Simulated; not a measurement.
## TiSi2: response to strain

Consider TiSi2 (space group Fddd, No. 70; a = 4.806 Å, b = 8.265 Å, c = 8.565 Å). Axes: x, y, z lie along a, b, c of the conventional cell.

Strains are applied to the cell and any free atomic positions relax; under biaxial strain the out-of-plane vector relaxes too.

Level of theory: PBE (PAW, no spin-orbit coupling), earlier PAW set.

Candidates:
(a) biaxial strain +3.56 %, plane normal [001], relaxed out of plane
(b) biaxial strain +2.23 %, plane normal [001], relaxed out of plane
(c) tensor shear ε_yz = −0.28 %
(d) isotropic strain +2.66 %

Notes on the quantities. energy relative to the base: free energy F.

Question: Order them by energy relative to the base, lowest first.

Answer: (c) tensor shear ε_yz = −0.28 % (+0.1 meV/atom), (b) biaxial strain +2.23 %, plane normal [001], relaxed out of plane (+13 meV/atom), (a) biaxial strain +3.56 %, plane normal [001], relaxed out of plane (+31 meV/atom), (d) isotropic strain +2.66 % (+37 meV/atom)

Without a gap, meshes like the base's 13×13×13 leave anisotropic stresses uncertain by several tenths of a GPa, and small strain energies with them. Stability against distortions was not tested. The final runs are not spin-polarised.
